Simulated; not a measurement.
Defect migration in chalcopyrite CuInS2: In vacancy, charge state -3. Computed with PBE, PAW (plane waves to 420 eV).

Settings: 64 host sites, the relaxed PBE lattice, one k-point at (0.250, 0.250, 0.250), smearing 0.05 eV, spin-restricted, no image-charge correction. No zero-point or tunnelling terms. PBE gaps are too small, and in this host the defect's levels may merge with the bands. The charge state is imposed; whether it is stable for some Fermi level was not computed. Forms of the defect that were not tried may lie lower.

Barriers: single points on a 2×2×2 k-point mesh shifted by half a step at the bands' geometries.

The step: a nearby In atom hops onto the vacant site. Atoms about the jump, Cartesian Å from the middle of the jump, before and after:

```json
[
 {"atom": "In1", "x0": "-0.01", "y0": "1.26", "z0": "1.27", "x1": "0.01", "y1": "-1.26", "z1": "-1.27"},
 {"atom": "S2", "x0": "1.38", "y0": "-0.13", "z0": "-0.13", "x1": "1.43", "y1": "0.12", "z1": "0.11"},
 {"atom": "S3", "x0": "-1.51", "y0": "-0.18", "z0": "2.77", "x1": "-1.41", "y1": "-0.11", "z1": "2.72"},
 {"atom": "S4", "x0": "-1.66", "y0": "2.77", "z0": "0.01", "x1": "-1.63", "y1": "2.71", "z1": "0.09"},
 {"atom": "Cu5", "x0": "-2.83", "y0": "1.35", "z0": "-1.44", "x1": "-2.86", "y1": "1.48", "z1": "-1.35"},
 {"atom": "Cu6", "x0": "-2.85", "y0": "-1.47", "z0": "1.37", "x1": "-2.82", "y1": "-1.34", "z1": "1.45"},
 {"atom": "S7", "x0": "-1.39", "y0": "0.13", "z0": "-2.70", "x1": "-1.50", "y1": "0.18", "z1": "-2.77"},
 {"atom": "S8", "x0": "-1.62", "y0": "-2.69", "z0": "-0.09", "x1": "-1.65", "y1": "-2.77", "z1": "-0.02"}
]
```

Give the saddle-point geometry and the barrier.


| atom | x | y | z |
|---|---|---|---|
| In1 | -0.72 | 0.32 | 0.31 |
| S2 | 1.62 | -0.08 | -0.09 |
| S3 | -1.49 | -0.22 | 2.77 |
| S4 | -1.68 | 2.77 | 0.01 |
| Cu5 | -2.88 | 1.37 | -1.43 |
| Cu6 | -2.88 | -1.44 | 1.36 |
| S7 | -1.39 | 0.17 | -2.69 |
| S8 | -1.59 | -2.65 | -0.08 |
It lies 0.64 eV above the start and 0.64 eV above the end. The check of the saddle point's order was inconclusive.
